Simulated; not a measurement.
The parent structure is AlP in the zinc blende structure (space group F-43m, No. 216; a = 5.5073 Å). Axes: x, y, z lie along the cube axes.

Method: PBE (plane waves to 420 eV, PAW, no spin-orbit coupling), earlier PAW set.

Before the change:

```
Item                    Value
-------------------  --------
Smallest direct gap   3.09 eV
Volume per atom      20.88 Å³
Band gap              1.63 eV
```

Perturbation: compressive biaxial strain of 0.37 % in the plane normal to [001], as in epitaxy on a mismatched substrate; the out-of-plane cell vector and the atoms relax.

**Question.** How does this affect the smallest direct gap, volume per atom and band gap?

**Answer.** The smallest direct gap goes up by 0.02 eV to 3.11 eV; the volume per atom falls by 0.08 Å³, from 20.88 Å³ to 20.80 Å³; the band gap decreases by 0.03 eV, from 1.63 eV to 1.60 eV.

Stability against distortions was not tested.

The program is a code for electronic structure.
